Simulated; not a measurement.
Start of a relaxation of zinc blende BeTe, (110) cell, strained to GaP (held in plane at the lattice of GaP):

```
CELL_PARAMETERS angstrom
      3.89389     0.00000     0.00000
      0.00000     5.50491     0.00000
      0.00000     0.00000     4.07410
ATOMIC_POSITIONS crystal
  Be 0.00000 0.00000 0.00000
  Te 0.50000 0.25000 0.00000
  Be 0.50000 0.50000 0.50000
  Te 0.00000 0.75000 0.50000
```

Level of theory: PBE (plane waves to 420 eV, PAW). Scalar-relativistic, without spin–orbit coupling. Its k-point mesh 8×6×8, Fermi–Dirac width 0.01 eV.

Held fixed: cell quantities a, b, angles; free forces relaxed under 0.01 eV/Å.

Q: What does it relax into, and how much energy is released?

A: The energy falls by 0.008 eV, and the end has space group Imm2, which the start had and the run cannot lower.

```
CELL_PARAMETERS angstrom
      3.89389     0.00000     0.00000
      0.00000     5.50491     0.00000
      0.00000     0.00000     4.06420
ATOMIC_POSITIONS crystal
  Be 0.00000 0.99708 0.00000
  Te 0.50000 0.25292 0.00000
  Be 0.50000 0.49708 0.50000
  Te 0.00000 0.75292 0.50000
```
